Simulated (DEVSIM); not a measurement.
## abrupt In0.49Ga0.51P p-n junction

Device: abrupt In0.49Ga0.51P p-n junction, at 250 K.

```csv
layer (left to right),material,thickness (μm),Nd (cm⁻³),Na (cm⁻³),τn (s),τp (s)
1,In0.49Ga0.51P,1.10,-,1.1e15,3.9e-8,3.9e-8
2,In0.49Ga0.51P,0.360,3.6e14,-,3.9e-8,3.9e-8
```

Left contact: ohmic. Right contact: ohmic. Voltage is applied to the left contact. Recombination: SRH at mid-gap, radiative. Mobility is μmin + (μ − μmin)/(1 + (N/Nref)^α).

This is a model device: material constants are rounded textbook-type values typed into the input, and sizes, dopings and lifetimes were drawn at random. Values at 300 K; Nc and Nv go as T^1.5, mobilities as T to minus their exponent, the gap by Varshni's rule with the affinity fixed.

```csv
parameter,In0.49Ga0.51P
gap (eV),1.89
affinity (eV),4
permittivity,11.8
Nc (cm⁻³),9e17
Nv (cm⁻³),1.3e19
μn (cm²/Vs),1500
μp (cm²/Vs),80
"μn,min",400
"μp,min",15
"Nref,n",2e16
"Nref,p",1.5e17
αn,0.7
αp,0.8
T exponent of μn,1.66
T exponent of μp,2
B (cm³/s),1e-10
Varshni α (eV/K),0.0005
Varshni β (K),250
```

Simulated with DEVSIM: 1D drift-diffusion, Boltzmann statistics, complete ionisation; no tunnelling, impact ionisation, image-force lowering or self-heating.

The potential step across the device at zero bias is 1.551 V and the largest field in the device at zero bias is 18000 V/cm. The dark forward voltage at 1 A/cm² comes out as 1.469 V and the dark forward voltage at 100 A/cm² is 1.650 V.

Dark forward current:

(V (V), J (A/cm²)): (0.40, 1.6e-14); (0.50, 1.7e-13); (0.60, 1.8e-12); (0.70, 2.0e-11); (0.80, 2.2e-10); (0.90, 2.5e-9); (1.00, 3.0e-8); (1.10, 4.7e-7); (1.20, 1.5e-5); (1.30, 0.00096); (1.45, 0.49); (1.55, 14); (1.65, 100); (1.75, 260); (1.85, 440); (1.95, 600); (2.05, 750); (2.15, 870); (2.25, 990); (2.35, 1100)
